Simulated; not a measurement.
Subject: the surface energy of the Mg(0001) slab, the mean of its two faces. Reaction: 10 Mg (hcp) → cell A.

A: a slab of Mg (hcp, P6₃/mmc) cut along (0001), 10 atoms, hexagonal cell of 3.19 Å (8.8 Å²), symmetry P-3m1 within 0.02 Å, 23.5 Å thick under 16 Å of vacuum, in-plane vectors held at the crystal's; planes from bottom to top: Mg × 10; all atoms within 0.5 Å of the crystal's sites, in a cell too small to show a reconstruction; spin state with PBE: run without spin.

Method: PAW, neutral cells at 0 K with nuclei at rest, on structures from PBE. The program runs with its PAW set soft_1. Other levels take these structures. The lattices are those relaxed with PBE, so at other levels the solids can be strained, which can shift their values either way. A dispersion term was computed with PBE (D3(BJ)) and r2SCAN (D4) and is taken off; LDA, PBEsol and RPBE were run without one.

Measured surface energy, not of this face alone: 0.79 J/m² (polycrystalline surface; as tabulated in arXiv:1107.0544). It is no value for one ideal face, so it sets the scale and ranks no level.

**Question.** What do the levels (PBE, LDA, PBEsol, RPBE, r2SCAN) give beside the measured value?

**Answer.** 
| Level | computed (J/m²) | computed less measured |
|---|---|---|
| PBE | 0.53 | -0.26 |
| LDA | 0.63 | -0.16 |
| PBEsol | 0.61 | -0.18 |
| RPBE | 0.47 | -0.32 |
| r2SCAN | 0.60 | -0.19 |

The levels shown span 0.16 J/m², from RPBE (0.47) to LDA (0.63).
